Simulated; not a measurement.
# CdSe, element substitutions

The parent structure is CdSe in the wurtzite structure (space group P6_3mc, No. 186).

```
CdSe
1.0
    4.34005     0.00000     0.00000
   -2.17003     3.75860     0.00000
    0.00000     0.00000     7.07879
Cd Se
2 2
Direct
  0.66667   0.33333   0.00054
  0.33333   0.66667   0.50054
  0.66667   0.33333   0.62466
  0.33333   0.66667   0.12466
```

Each row replaces one element on all its sites; cell and atoms are relaxed.

Calculations: r2SCAN (PAW; 500 eV plane waves; without spin-orbit coupling).

Candidates:
(a) Se → As
(b) Se → Ge
(c) Cd → Cu

Before the change:

The shortest interatomic distance is 2.655 Å.

Question: Order them by shortest interatomic distance, highest first.

Answer: (b) Se → Ge (2.696 Å), (a) Se → As (2.586 Å), (c) Cd → Cu (2.352 Å)

No phonon test of stability was made. As relaxed here, CdAs, CdGe and CuSe are hypothetical phases, not in the database extracts checked. All final runs are without spin polarisation. CdAs and CdGe (to P6_3/mmc) changed shape or symmetry markedly on relaxing and may have left the parent's structure type.
